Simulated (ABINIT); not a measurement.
Band structure of SnF4 (P1, 5 atoms in the cell).

```yaml
crystal:
  lattice:
    - [-2.02500, 2.02500, 3.96500]
    - [2.02500, -2.02500, 3.96500]
    - [2.02500, 2.02500, -3.96500]
  atoms:
    - { symbol: Sn, position: [0.99349, 0.99525, 0.98518] }
    - { symbol: F, position: [0.24365, 0.23901, 0.00647] }
    - { symbol: F, position: [0.75612, 0.76249, 0.99954] }
    - { symbol: F, position: [0.50421, 0.00189, 0.50383] }
    - { symbol: F, position: [0.00253, 0.50136, 0.50497] }
```

Level of theory: LDA (PW92), norm-conserving pseudopotentials (PseudoDojo nc-sr-04 LDA standard) (plane waves; ABINIT 10.0.3).

Settings: pseudos = [Sn.upf, F.upf]; ecut = 1143 eV; occopt = 3; tsmear = 0.00499791 Ha; ngkpt = 3 3 4; nshiftk = 1; shiftk = 0 0 0; potentials = PseudoDojo nc-sr-04 LDA standard; kptopt = 1; nstep = 100; tolvrs1 = 1e-12; ndtset = 2; getden2 = 1.

The starting cell comes from a database of published, mostly measured structures (it also holds non-ambient and calculated ones), without a prior relaxation at this level. Its atoms were displaced at random from the sites of space group no. 139.

**Question.** Predict the gap along the standard path and the places of the band edges.

**Answer.** The gap along the path is 3.08 eV, from X to Γ; the smallest direct gap on it is 3.29 eV.

Levels in eV from the top of the valence band on the SCF mesh, bands 18 to 25:
| point | 18 | 19 | 20 | 21 | 22 | 23 | 24 | 25 |
|---|---|---|---|---|---|---|---|---|
| Γ | -1.27 | -1.23 | -0.21 | -0.21 | 3.08 | 11.25 | 12.40 | 12.42 |
| X | -1.09 | -0.68 | -0.24 | 0.00 | 7.44 | 8.48 | 9.10 | 10.85 |
| Y | -1.29 | -0.66 | -0.35 | -0.02 | 6.46 | 9.47 | 9.67 | 10.79 |
| S | -1.07 | -0.86 | -0.48 | -0.26 | 5.44 | 9.74 | 10.78 | 12.18 |
| Z | -1.07 | -1.07 | -0.15 | -0.15 | 4.25 | 10.10 | 12.15 | 12.90 |
| S1 | -1.07 | -0.86 | -0.48 | -0.26 | 5.44 | 9.74 | 10.78 | 12.18 |
| N | -0.85 | -0.81 | -0.60 | -0.51 | 5.71 | 9.11 | 11.53 | 12.00 |
| P | -1.16 | -1.15 | -0.09 | -0.09 | 7.44 | 8.79 | 8.80 | 10.80 |
| Y1 | -1.29 | -0.66 | -0.35 | -0.02 | 6.47 | 9.46 | 9.68 | 10.79 |
